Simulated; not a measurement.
```
Al
1.0
    2.85772     0.00000     0.00000
   -1.42886     2.47486     0.00000
    0.00000     0.00000    28.04409
Al
12
Direct
  0.00000   0.00000   0.00000
  0.33333   0.66667   0.08389
  0.66667   0.33333   0.16686
  0.00000   0.00000   0.25000
  0.33333   0.66667   0.33314
  0.66667   0.33333   0.41611
  0.00000   0.00000   0.50000
  0.66667   0.33333   0.58389
  0.33333   0.66667   0.66686
  0.00000   0.00000   0.75000
  0.66667   0.33333   0.83314
  0.33333   0.66667   0.91611
```

Calculation: PBE (plane waves to 420 eV, PAW). Scalar-relativistic, without spin–orbit coupling. Its k-point mesh 27×27×4, Fermi–Dirac width 0.1 eV.

Q: This stack holds a planar fault. Which, and at what energy?

A: 2 × twin boundary in 3C of Al, layers hccccchccccc; about 55 mJ/m² each.
